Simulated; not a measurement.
Defect: Y vacancy in YPd3 (Pm-3m), neutral cell. Computed with PBE, PAW (plane waves to 420 eV).

Cell of 32 host sites held at the relaxed PBE lattice; a 2×2×2 k-point mesh shifted by half a step; Fermi-Dirac width 0.10 eV, spin-restricted; finite-size errors left in. No zero-point or tunnelling terms. Forms of the defect that were not tried may lie lower. The order of the sites in energy changes with the mesh.

Barriers: single points on a 4×4×4 k-point mesh shifted by half a step at the bands' geometries (they differ from the bands' own by up to 0.33 eV, and are uncertain by about as much).

Relaxed starting cell (atoms counted from 1):

```
CELL_PARAMETERS angstrom
      8.25669     0.00000     0.00000
      0.00000     8.25669     0.00000
      0.00000     0.00000     8.25669
ATOMIC_POSITIONS crystal
  Y  0.99972 0.99976 0.50185
  Y  0.99961 0.49976 0.00175
  Y  0.99961 0.49977 0.50173
  Y  0.49962 0.99973 0.00181
  Y  0.49965 0.99981 0.50174
  Y  0.49960 0.49977 0.00177
  Y  0.49969 0.49967 0.50169
  Pd 0.24314 0.24342 0.00176
  Pd 0.24940 0.24960 0.50169
  Pd 0.24333 0.75612 0.00173
  Pd 0.24951 0.74991 0.50177
  Pd 0.75593 0.24334 0.00179
  Pd 0.74985 0.24958 0.50172
  Pd 0.75597 0.75630 0.00173
  Pd 0.74983 0.74991 0.50174
  Pd 0.99968 0.24334 0.24533
  Pd 0.99957 0.24332 0.75811
  Pd 0.99974 0.75618 0.24536
  Pd 0.99960 0.75610 0.75809
  Pd 0.49967 0.24958 0.25154
  Pd 0.49952 0.24952 0.75198
  Pd 0.49970 0.74994 0.25162
  Pd 0.49973 0.74993 0.75190
  Pd 0.24342 0.99974 0.24541
  Pd 0.24318 0.99972 0.75809
  Pd 0.24942 0.49983 0.25155
  Pd 0.24941 0.49976 0.75188
  Pd 0.75610 0.99981 0.24553
  Pd 0.75607 0.99982 0.75810
  Pd 0.74988 0.49975 0.25148
  Pd 0.74979 0.49970 0.75198
```

End state 1 differs by these moves (Å; atoms that move under 0.08 Å are left out):

```json
[
 {"atom": "2", "element": "Y", "Δx": "-0.06", "Δy": "0.08", "Δz": "0.00"},
 {"atom": "4", "element": "Y", "Δx": "0.08", "Δy": "-0.07", "Δz": "0.00"},
 {"atom": "14", "element": "Pd", "Δx": "1.99", "Δy": "1.99", "Δz": "0.00"}
]
```

Task: What forward and backward barriers to end state 1 does PBE, PAW give?

Result: forward 0.85 eV, backward 0.77 eV; at the saddle point atom 14 has neighbours 4 Pd at 2.63, 2 Pd at 3.19; 2 Y at 3.15 Å. The program found a first-order saddle point.
